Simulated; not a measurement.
SiC under load (space group P6_3mc), PBEsol with spin-orbit coupling, rigid bands. Condition of this run: biaxial stress xx = yy = 1 GPa (compression positive) (the target of the relaxation). Band gap 2.10 eV, N_c = 1.10e19 cm⁻³ and N_v = 6.64e19 cm⁻³ at 300 K, conductivity masses along y (a = (3.07, 0.00, 0.00) Å; b = (-1.54, 2.66, 0.00) Å; c = (0.00, 0.00, 5.05) Å) of 0.433 mₑ (electrons) and 1.18 mₑ (holes). Take k_BT = 0.02585 eV.

**Question.** A film of it is 2 nm thick, with its normal along the direction named. Estimate the confinement energies in an infinite well.

**Answer.** ħ²π²/(2m t²) = 0.376 eV·nm²/(m/mₑ × t²) gives 217 meV for electrons and 79.7 meV for holes, so the gap would widen to about 2.40 eV. Finite barriers and nonparabolic bands lower this, and with several valleys or bands the heaviest mass along the normal sets the lowest level, not this average.

**Question.** Find the intrinsic carrier density and the intrinsic Fermi level.

**Answer.** n_i = √(N_c N_v) exp(−E_g/2k_BT) = 2.70e19 × exp(−40.62) = 6.2e1 cm⁻³. The level lies (k_BT/2) ln(N_v/N_c) = 23 meV from mid-gap (positive towards the conduction band). Each 0.1 eV added to the gap lowers n_i by a factor of 6.9.

**Question.** What built-in voltage has an abrupt junction with N_A = 1e17 and N_D = 1e18 cm⁻³, all dopants ionised?

**Answer.** V_bi = E_g/e − (k_BT/e) ln(N_c N_v/(N_A N_D)) = 2.10 − 0.02585 × 8.90 = 1.87 V, for the computed gap.

Rigid bands with the computed gap; masses take one relaxation time for all states.
